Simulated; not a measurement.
## LaB6, point defects

Start from a 14-atom supercell of LaB6 (space group Pm-3m, No. 221; a = 4.155 Å) at its relaxed geometry.

One neutral defect a cell, atoms relaxed at fixed cell.

Calculations: unnamed code, PBE, PAW, cutoff 420 eV, no spin-orbit coupling.

```json
[
 {"change": "perfect supercell", "pressure": "0.0 GPa", "largest displacement of a host atom from its site in the perfect cell": "–"},
 {"change": "Li interstitial (started 1.80 Å from the nearest host atom), symmetric start", "pressure": "8.3 GPa", "largest displacement of a host atom from its site in the perfect cell": "0.36 Å"},
 {"change": "Ba on a La site", "pressure": "6.3 GPa", "largest displacement of a host atom from its site in the perfect cell": "0.01 Å"},
 {"change": "La interstitial (started 2.08 Å from the nearest host atom), symmetric start", "pressure": "46.4 GPa", "largest displacement of a host atom from its site in the perfect cell": "0.56 Å"},
 {"change": "B on a La site (antisite)", "pressure": "3.1 GPa", "largest displacement of a host atom from its site in the perfect cell": "0.40 Å"},
 {"change": "Al on a B site, symmetric start", "pressure": "18.7 GPa", "largest displacement of a host atom from its site in the perfect cell": "0.23 Å"}
]
```

The cell is small, so the values are those of an ordered compound at a high defect concentration; dilute-limit values will differ. Defects with a symmetric start kept the site's symmetry and may sit on a saddle; the others started slightly shaken. All final runs are without spin polarisation. An odd electron count without spin: LiLa2B12, LaB6, BaLaB12 and LaB4.
